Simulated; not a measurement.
We look at the formation energy of Ni2Si (P6₃/mmc) from the elements. Reaction: Si (diamond) + 2 Ni (fcc) → Ni2Si (P6₃/mmc). Negative: the products are lower in energy. The value is per atom of the solid.

Ni2Si (P6₃/mmc), 6 atoms in the cell; this is a cell from a database of computed structures that this text hasn't matched to a measured one; spin state with PBE: no moments, k-point mesh 12×12×8 on the run's own vectors.
```
CELL_PARAMETERS angstrom
      3.91224     0.00000     0.00000
     -1.95612     3.38810     0.00000
      0.00000     0.00000     4.99082
ATOMIC_POSITIONS crystal
  Si 0.66667 0.33333 0.25000
  Si 0.33333 0.66667 0.75000
  Ni 0.33333 0.66667 0.25000
  Ni 0.66667 0.33333 0.75000
  Ni 0.00000 0.00000 0.50000
  Ni 0.00000 0.00000 0.00000
```

Si (diamond, Fd-3m), 2 atoms in the cell, k-point mesh 10×10×10 on the run's own vectors. Conventional cell: a = 5.470 Å, b = 5.470 Å, c = 5.470 Å, α = 90.00°, β = 90.00°, γ = 90.00°.

Ni (fcc, Fm-3m), 1 atom in the cell; spin state with PBE: net moment 0.6 μB a cell, k-point mesh 30×30×30 on the run's own vectors. Conventional cell: a = 3.5208 Å, b = 3.5208 Å, c = 3.5208 Å, α = 90.00°, β = 90.00°, γ = 90.00°.

Computed with an electronic-structure code (plane waves, PAW), the program's default PAW set, cutoff 420 eV. The structures are at rest with PBE. Neutral cells; Fermi-Dirac smearing of at most 0.10 eV in the solids, energies taken to zero width. A dispersion term (D3(BJ), or D4 for r2SCAN) was computed beside these levels and is taken off wherever the name lacks it. Static lattices, no vibrational contributions. No structure search was made; lower ones may exist. Spin states are those reached from the starting moments, not proven ground states.

**Question.** Predict the value from PBE.

**Answer.** -0.50 eV/atom, for Si (diamond) + 2 Ni (fcc) → Ni2Si (P6₃/mmc).

The program is a first-principles code.
